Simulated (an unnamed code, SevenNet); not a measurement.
For CsGeI3 (R3m, No. 160, 5 atoms in the primitive cell; a and c are those of the hexagonal cell with 15 atoms; start COD 4123710), the machine-learned potential SevenNet-0 (trained on PBE and PBE+U data) gives:

- equilibrium lattice constant a = 8.554 Å
- lattice parameter c = 10.702 Å

What does r²SCAN in the unnamed code (plane waves, PAW) give for the same quantities?


- lattice constant a: 8.450 Å (falls by 1.2 %)
- lattice parameter c: 10.841 Å (goes up by 1.3 %)

Changes are worked out from the printed values.

Unless a cell is named, each level is at its own relaxed cell (SevenNet-0 45.21, r²SCAN 44.69 Å³/atom).

Caveats: the relaxation could not lower the start's symmetry, so the cell can be a saddle point above a distorted one (SevenNet-0). The unnamed code's density-functional and Hartree–Fock values are scalar-relativistic unless marked +SOC, with PAW data made under PBE.

The unnamed code is an electronic-structure program.
